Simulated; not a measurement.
Starting structure for Sn on the 1x1 (111) surface of fcc Pd, one in a 2x2 cell, started at the site 'hollow Pd-Pd-Pd over Pd at depth 2.3 Å'.

```yaml
crystal:
  lattice:
    - [5.57722, 0.00000, 0.00000]
    - [-2.78861, 4.83001, 0.00000]
    - [0.00000, 0.00000, 26.00000]
  atoms:
    - { symbol: Pd, position: [0.16667, 0.33333, 0.36893] }
    - { symbol: Pd, position: [0.16667, 0.83333, 0.36893] }
    - { symbol: Pd, position: [0.66667, 0.33333, 0.36893] }
    - { symbol: Pd, position: [0.66667, 0.83333, 0.36893] }
    - { symbol: Pd, position: [0.33333, 0.16667, 0.45653] }
    - { symbol: Pd, position: [0.33333, 0.66667, 0.45653] }
    - { symbol: Pd, position: [0.83333, 0.16667, 0.45653] }
    - { symbol: Pd, position: [0.83333, 0.66667, 0.45653] }
    - { symbol: Pd, position: [0.00000, 0.00000, 0.54347] }
    - { symbol: Pd, position: [0.00000, 0.50000, 0.54347] }
    - { symbol: Pd, position: [0.50000, 0.00000, 0.54347] }
    - { symbol: Pd, position: [0.50000, 0.50000, 0.54347] }
    - { symbol: Pd, position: [0.16667, 0.33333, 0.63107] }
    - { symbol: Pd, position: [0.16667, 0.83333, 0.63107] }
    - { symbol: Pd, position: [0.66667, 0.33333, 0.63107] }
    - { symbol: Pd, position: [0.66667, 0.83333, 0.63107] }
    - { symbol: Sn, position: [0.00000, 0.00000, 0.72184] }
```

Calculation: PBE (plane waves to 420 eV, PAW).

Model: 17-atom slab, 6.8 Å thick at the start under the adsorbate (thin: gaps and levels are the slab's own), 6x6x1 mesh, Fermi-Dirac 0.1 eV, dipole correction, 8 atoms held, the rest relaxed; held to the start's symmetry, so lower structures may exist; no spin, no spin-orbit, no U, no dispersion correction. Held atoms (counted from 1): 1, 2, 3, 4, 5, 6, 7, 8.

Task: Which atoms move most when this structure relaxes, how far, and what energy is gained?

Result: the energy falls by 0.42 eV. At the end it is bonded to 3 Pd. In PBE it is, or lies within 0.03 eV of, the lowest of the starts that converged. Moves over a fifth of the largest (Å, atoms counted from 1):

| atom | Δx | Δy | Δz |
|---|---|---|---|
| Sn17 | 0.00 | 0.00 | -0.29 |

Path of the relaxation:

```
step  E − E_final (eV)  largest force component (eV/Å)
----  ----------------  ------------------------------
1                0.416                           2.172
2                0.038                           0.724
3                0.010                           0.451
4                0.000                           0.027
5                0.000                           0.026
```
